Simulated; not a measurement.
```
CELL_PARAMETERS angstrom
     -6.30110     6.31555     6.30829
      6.30472    -6.31508     6.31144
      6.30651     6.32049    -6.30782
ATOMIC_POSITIONS crystal
  In 0.00465 0.26371 0.74483
  In 0.00880 0.49403 0.49683
  In 0.99177 0.73805 0.24308
  In 0.26924 0.00739 0.76706
  In 0.01300 0.00197 0.01397
  In 0.23206 0.24836 0.48137
  In 0.23330 0.47902 0.23232
  In 0.49122 0.75094 0.75261
  In 0.25480 0.74893 0.00516
  In 0.51145 0.01637 0.49928
  In 0.48388 0.23939 0.23591
  In 0.76217 0.50444 0.76131
  In 0.49504 0.49143 0.00927
  In 0.75285 0.74972 0.49029
  In 0.75496 0.00776 0.26630
  In 0.74345 0.26036 0.00166
  As 0.24834 0.49845 0.99905
  As 0.24667 0.74787 0.75356
  Sb 0.24862 0.00143 0.49905
  P  0.50099 0.25193 0.00583
  P  0.24700 0.24720 0.24545
  Sb 0.49517 0.49397 0.75045
  Sb 0.49250 0.74677 0.49124
  Sb 0.75315 0.00662 0.00756
  As 0.50013 0.00196 0.24674
  As 0.75688 0.25616 0.75485
  Sb 0.74926 0.49276 0.49480
  As 0.00789 0.75059 0.00651
  As 0.74734 0.74811 0.24437
  Sb 0.00694 0.00730 0.75438
  P  0.99943 0.25217 0.49852
  As 0.99707 0.49485 0.24640
```

The mixing enthalpy is taken against the end members in the zinc blende type, relaxed in the same cell and mesh.

Calculation: PBE (plane waves to 420 eV, PAW). Scalar-relativistic, without spin–orbit coupling; with elements this heavy it can move edges by tenths of an eV. Its k-point mesh 3×3×3, Fermi–Dirac width 0.01 eV.

Question: Give the composition and order of this alloy cell, and its volume, bond lengths, mixing enthalpy and gap.

Answer: A 32-atom cell of In(P,As,Sb) started in the zinc blende structure, site fractions P 0.188, As 0.438, Sb 0.375, short-range order -0.09 among the nearest mixed sites of the first mixed sublattice (0 is random, a negative value favours unlike neighbours), space group P1 at the end.
- volume per atom: 31.42 Å³
- As–In bonds (within 1.22 times the sum of covalent radii): 2.699 Å on average, from 2.663 to 2.737 (28)
- In–Sb bonds (within 1.22 times the sum of covalent radii): 2.834 Å on average, from 2.813 to 2.866 (24)
- In–P bonds (within 1.22 times the sum of covalent radii): 2.627 Å on average, from 2.594 to 2.653 (12)
- mixing enthalpy per site of the mixed sublattice: 48 meV
- departure of the mean lattice parameter from Vegard's line: under 0.15 %, inside the noise of the relaxations
- PBE gap over the mesh and listed points off it: closed or nearly so
